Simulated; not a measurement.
**KCl: response to strain**

Base system: KCl in the rock salt structure (space group Fm-3m, No. 225; a = 6.243 Å). Axes: x, y, z lie along the cube axes.

Strains are applied along z with the cell lengths along x and y held fixed, and any free atomic positions relax.

All numbers come from PBEsol (PAW; 420 eV plane waves; without spin-orbit coupling).

Notes on the quantities. energy relative to the base: free energy F; pressure: mean of the normal stresses, compression positive.

| change | energy relative to the base | band gap | electron mass | volume per atom | pressure |
|---|---|---|---|---|---|
| base | 0 meV/atom | 5.10 eV | 0.43 mₑ (at Γ) | 30.41 Å³ | 0.01 GPa |
| uniaxial strain ε_zz = −3.00 % | +4.3 meV/atom | 5.18 eV | 0.45 mₑ along z, 0.42 mₑ across (at Γ) | 29.50 Å³ | 0.68 GPa |
| uniaxial strain ε_zz = −2.00 % | +1.8 meV/atom | 5.16 eV | 0.45 mₑ along z, 0.42 mₑ across (at Γ) | 29.80 Å³ | 0.43 GPa |
| uniaxial strain ε_zz = −1.50 % | +1.0 meV/atom | 5.14 eV | 0.43 mₑ (at Γ) | 29.95 Å³ | 0.31 GPa |
| uniaxial strain ε_zz = −1.00 % | +0.4 meV/atom | 5.13 eV | 0.43 mₑ (at Γ) | 30.11 Å³ | 0.21 GPa |
| uniaxial strain ε_zz = +0.50 % | +0.1 meV/atom | 5.09 eV | 0.44 mₑ (at Γ) | 30.56 Å³ | -0.08 GPa |
| uniaxial strain ε_zz = +1.00 % | +0.4 meV/atom | 5.07 eV | 0.44 mₑ (at Γ) | 30.71 Å³ | -0.16 GPa |
| uniaxial strain ε_zz = +1.50 % | (withheld) | (withheld) | 0.44 mₑ (at Γ) | 30.87 Å³ | -0.24 GPa |
| uniaxial strain ε_zz = +2.50 % | +2.2 meV/atom | 5.02 eV | 0.42 mₑ along z, 0.45 mₑ across (at Γ) | 31.17 Å³ | -0.39 GPa |
| uniaxial strain ε_zz = +3.00 % | +3.1 meV/atom | 5.00 eV | 0.42 mₑ along z, 0.45 mₑ across (at Γ) | 31.32 Å³ | -0.45 GPa |

Fill in the withheld entries from the trend.


- uniaxial strain ε_zz = +1.50 %, energy relative to the base: +0.8 meV/atom
- uniaxial strain ε_zz = +1.50 %, band gap: 5.05 eV

Masses are band curvatures over ±0.01 Å⁻¹ around the edge. Where a strained cell has a single mass, the small difference between z and the directions across it is left out; it grows steadily with strain. Stability against distortions was not tested.
